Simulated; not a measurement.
Run on CaBr2 (P2, 6 atoms in the cell): relaxation of the atoms.

Method of the run: LDA (PW92), default PAW files made with PBE (plane waves).

The change in words: one atom moved by 0.15 angstrom; relax: default → atoms; relax.f_tol: default → 0.005 eV/Å. Reference geometry:
```
CELL_PARAMETERS angstrom
      6.68825     0.00000     0.00000
      0.00000     6.94006     0.00000
      0.00000     0.00000     4.38760
ATOMIC_POSITIONS crystal
  Ca 0.00000 0.00000 0.00000
  Ca 0.50000 0.50000 0.50000
  Br 0.27545 0.32747 0.00000
  Br 0.72455 0.67253 0.00000
  Br 0.77545 0.17253 0.50000
  Br 0.22455 0.82747 0.50000
```

Reference input (self-consistent single point, DFT, LDA (PW92), plane waves, default PAW files made with PBE): basis.ecutwfc = 30.9 Ry; kpoints.mp_grid.grid = 3 3 5; hamiltonian.xc = lda; hamiltonian.pseudopotentials = {kind: paw} (the program's default PAW files); scf.occupations.method = fixed. This run's input differs from it in these lines:

```diff
@@ -6,3 +6,3 @@
   atoms:
-    - { symbol: Ca, position_ang: [0.000000, 0.000000, 0.000000] }
+    - { symbol: Ca, position_ang: [0.000000, 0.000000, 0.149999] }
     - { symbol: Ca, position_ang: [3.344123, 3.470029, 2.193799] }
@@ -24,2 +24,4 @@
     method: fixed
+relax:
+  f_tol: 0.005
 output:
```

Log, with long lists cut:

```
   [... SCF lines of the steps left out ...]
relax step   1: F+E_penalty+E_count = -14332.68228100 eV  Δ(F+E_penalty+E_count) = +0.000e0 eV  max|allowed force component| = 4.412e-1 eV/Å  Δτ_max = 0.0000 Å  (6 SCF iters, dr2 threshold 6.25e-7 eV, accepted)
relax step   2: F+E_penalty+E_count = -14332.71517468 eV  Δ(F+E_penalty+E_count) = -3.289e-2 eV  max|allowed force component| = 2.398e-1 eV/Å  Δτ_max = 0.0527 Å  (4 SCF iters, dr2 threshold 1.22e-5 eV, accepted)
   [... lines left out ...]
relax step   5: F+E_penalty+E_count = -14332.73157495 eV  Δ(F+E_penalty+E_count) = -9.739e-9 eV  max|allowed force component| = 4.137e-3 eV/Å  Δτ_max = 0.0000 Å  (3 SCF iters, accepted)
relax step   6: F+E_penalty+E_count = -14332.73171903 eV  Δ(F+E_penalty+E_count) = -1.441e-4 eV  max|allowed force component| = 3.653e-3 eV/Å  Δτ_max = 0.0178 Å  (5 SCF iters, accepted)
relax step   7: F+E_penalty+E_count = -14332.73174908 eV  Δ(F+E_penalty+E_count) = -3.005e-5 eV  max|allowed force component| = 3.481e-3 eV/Å  Δτ_max = 0.0099 Å  (4 SCF iters, accepted)
the relaxation is at rest under the 2 symmetry operations that the run kept from its start: a minimum is not shown …
Stability not checked: this state was not tested for a lower state beside it, because too few of the mixer's solves of this state at the end of the SCF gave a …
Free energy (F): -14332.731749 eV
Internal energy: -14332.731749 eV  (E = F + TS)
E sigma→0 (E₀):  -14332.731749 eV
Fermi energy:    1.703251 eV
--- Forces (eV/Å), atoms counted from 1 ---
  atom   1  Ca     0.00000000    -0.00000000    -0.00313275
  atom   2  Ca     0.00000000     0.00000000    -0.00096000
   [... lines left out ...]
    - { symbol: Br, position: [0.29853340159673275, 0.31035931693665053, 0.005721309700007047] }
    - { symbol: Br, position: [0.7014665984032671, 0.6896406830633496, 0.005721309700007054] }
    - { symbol: Br, position: [0.7982805675562096, 0.1896622595465115, 0.5055825352256864] }
    - { symbol: Br, position: [0.20171943244379037, 0.8103377404534886, 0.5055825352256864] }
```

The run converged. 

Summary of the result:
| Property | Result |
|---|---|
| Free energy E − TS (on the zero of these files) | -14332.7317 eV |
| Top of the valence band (on the code's own zero) | 1.70 eV |
| Gap on the k-point mesh | 4.16 eV |
| Pressure | -2.45 GPa |
| Largest force (vector length) | 0.005 eV/Å |
| Relaxation steps | 7 |

The starting cell comes from a database of computed structures (which also holds hypothetical and non-ambient phases and stackings), without a prior relaxation at this level. Its lattice was rescaled by up to half a per cent. For this run, on top of that: one atom moved by 0.15 angstrom. The program's pressure includes its estimate of the finite-basis (Pulay) stress.

Cost on one core of a shared machine: roughly 60 s.

Keys are those of the program.
